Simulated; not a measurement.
System: TeO2 (Pbca, No. 61). Method: r²SCAN (plane waves, PAW).

Run with plane-wave cutoff 560 eV, 6×6×4 k mesh (along the axes of the cell as run), Fermi–Dirac smearing 0.01 eV, scalar-relativistic PAW data made under PBE.

Results at a series of volumes:

```
V (Å³/atom)  E − E_lowest (meV/atom)  P (GPa)
-----------  -----------------------  -------
15.290                          2.32    1.264
15.608                          0.54    0.557
15.927                          0.00    0.004
16.245                          0.47   -0.448
16.564                          1.72   -0.796
```

Estimate the bulk modulus from the pressures at 15.608 and 16.245 Å³/atom, and compare it with a fit to all energies.

B = −V dP/dV. Between V = 15.608 and 16.245 Å³/atom, dP/dV = (-0.448 − (0.557))/(16.245 − 15.608) = -1.58 GPa per Å³/atom; at the midpoint 15.927 Å³/atom this gives B ≈ 25.1 GPa. The third-order Birch–Murnaghan fit gives V0 = 15.925 Å³/atom, B0 = 25.1 GPa, B′ = 10.5, which lies within 1 % of that estimate.

Shape and atoms are relaxed at each volume.

Note: the bulk modulus comes from volumes at which shape and atoms were relaxed.

Spin–orbit coupling is not included.
